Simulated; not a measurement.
**Response to strain in TiAl3**

The parent structure is TiAl₃ (space group I4/mmm, No. 139).

```
TiAl3
1.0
   -1.92294     1.92294     4.30997
    1.92294    -1.92294     4.30997
    1.92294     1.92294    -4.30997
Al Ti
3 1
Direct
  0.50000   0.50000   0.00000
  0.75000   0.25000   0.50000
  0.25000   0.75000   0.50000
  0.00000   0.00000   0.00000
```

Cartesian axes are those of the cell as printed.

Strains are applied to the cell and any free atomic positions relax; under biaxial strain the out-of-plane vector relaxes too.

Computed with PBE (PAW; 420 eV plane waves; no spin-orbit coupling).

Candidates:
(a) biaxial strain −2.43 %, plane normal [001], relaxed out of plane
(b) isotropic strain +5.00 %
(c) biaxial strain −1.20 %, plane normal [001], relaxed out of plane
(d) tensor shear ε_yz = +0.98 %

Notes on the quantities. energy relative to the base: free energy F.

Q: Order them by energy relative to the base, lowest first.

A: (d) tensor shear ε_yz = +0.98 % (+1.8 meV/atom), (c) biaxial strain −1.20 %, plane normal [001], relaxed out of plane (+3.9 meV/atom), (a) biaxial strain −2.43 %, plane normal [001], relaxed out of plane (+16 meV/atom), (b) isotropic strain +5.00 % (+102 meV/atom)

Without a gap, meshes like the base's 17×17×17 leave anisotropic stresses uncertain by several tenths of a GPa, and small strain energies with them. No phonon test of stability was made. The final runs are not spin-polarised.
